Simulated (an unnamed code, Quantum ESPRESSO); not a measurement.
An unnamed-code input for a self-consistent single point of Ge (P-1, 2 atoms in the cell) (DFT, PBE, plane waves, default PAW files):

Unnamed-code input:
```yaml
# Ge
crystal:
  lattice:
    - [0.000000, 2.851066, 2.851066]
    - [2.851066, 0.000000, 2.851066]
    - [2.851066, 2.851066, 0.000000]
  atoms:
    - { symbol: Ge, position_ang: [-0.012528, -0.063679, -0.001828] }
    - { symbol: Ge, position_ang: [1.438061, 1.489212, 1.427361] }
basis:
  ecutwfc: 30.9 Ry
kpoints:
  mp_grid: { grid: [5, 5, 5] }
hamiltonian:
  xc: pbe
  pseudopotentials: { kind: paw }
scf:
  occupations: { method: fermi_dirac, width: 0.0007 Ry }
output:
  forces: true
  eigenvalues: true
  stress: true
```

Question: Translate this input to Quantum ESPRESSO.

Answer: One input that does it (others would too):

```fortran
&CONTROL
    calculation = 'scf'
    prefix = 'ge'
    outdir = './tmp/'
    pseudo_dir = './'
    verbosity = 'high'
    tprnfor = .true.
    tstress = .true.
/
&SYSTEM
    ibrav = 0
    nat = 2
    ntyp = 1
    ecutwfc = 30
    ecutrho = 180
    occupations = 'smearing'
    smearing = 'fermi-dirac'
    degauss = 0.000734986
/
&ELECTRONS
    conv_thr = 1.0e-11
/
ATOMIC_SPECIES
Ge    72.6300  Ge.pbe-n-kjpaw_psl.1.0.0.UPF
CELL_PARAMETERS {angstrom}
   0.0000000000     2.8510660000     2.8510660000
   2.8510660000     0.0000000000     2.8510660000
   2.8510660000     2.8510660000     0.0000000000
ATOMIC_POSITIONS {crystal}
Ge   -0.0092910000    0.0086500000   -0.0130440000
Ge    0.2592910000    0.2413500000    0.2630440000
K_POINTS {automatic}
5 5 5  0 0 0
```

Basis, cutoffs, solver keys and any potentials are the target program's own. This input uses DFT, PBE, plane waves, PSlibrary PAW (PBE) pseudopotentials. The width in Ry is rounded to four decimals.

The starting cell has typed, rounded lattice constants, without a prior relaxation at this level. Its lattice was rescaled by a random factor within 2.5 % of one. For this run, on top of that: atoms moved at random.
